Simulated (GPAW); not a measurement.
**A series of runs on ZnS (P6_3mc, 4 atoms in the cell)**

```
CELL_PARAMETERS angstrom
      3.82270     0.00000     0.00000
     -1.91135     3.31055     0.00000
      0.00000     0.00000     6.26070
ATOMIC_POSITIONS crystal
  Zn 0.33333 0.66667 0.00000
  Zn 0.66667 0.33333 0.50000
  S  0.33333 0.66667 0.37480
  S  0.66667 0.33333 0.87480
```

Base run A: PBE, GPAW PAW datasets PBE (gpaw-data 1.0.1) (GPAW), self-consistent single point.

Its settings: mode = pw; ecut = 850 eV; xc = PBE; kpts = 7 7 4; mesh shift (steps) = 0 0 0; occupations.name = methfessel-paxton; occupations.width = 0.272 eV; occupations.order = 1; nbands = -10; symmetry.symmorphic = false; symmetry.tolerance = 0.0005; maxiter = 100.

The starting cell comes from a database of published, mostly measured structures (it also holds non-ambient and calculated ones), without a prior relaxation at this level. The run gives a gap of 2.16 eV at Γ, though the wide smearing leaves the top of the valence band partly filled there.

ΔF is the free energy per atom less that of run A. A negative nbands asks for that many empty bands; the 18 bands of run B just hold the 36 electrons, so smearing cannot act there. The forces carry noise from the SCF convergence: in run A those on Zn (0.008 eV/Å) and S (0.012 eV/Å) do not cancel, as they should. Differences of this size between the runs are no effect of the band count.

```csv
run,nbands,ΔF (meV/atom),pressure (GPa),largest force (eV/Å)
A,-10,0.00,1.42,0.012
B,18,-0.35,1.43,0.006
C,-1,0.00,1.41,0.008
D,-2,0.00,1.43,0.007
E,-4,0.00,1.42,0.007
F,-8,0.00,1.42,0.007
G,-16,0.00,1.41,0.007
H,-32,0.00,1.42,0.020
```

Run E against A: The free energy hardly moves (within 1 meV/atom), the pressure stays at 1.42 GPa and the largest force differs only within its noise (0.012 and 0.007 eV/Å).

Run B against A: The free energy stays essentially unchanged (within 1 meV/atom), the pressure moves little (1.42 to 1.43 GPa) and the largest force differs only within its noise (0.012 and 0.006 eV/Å).
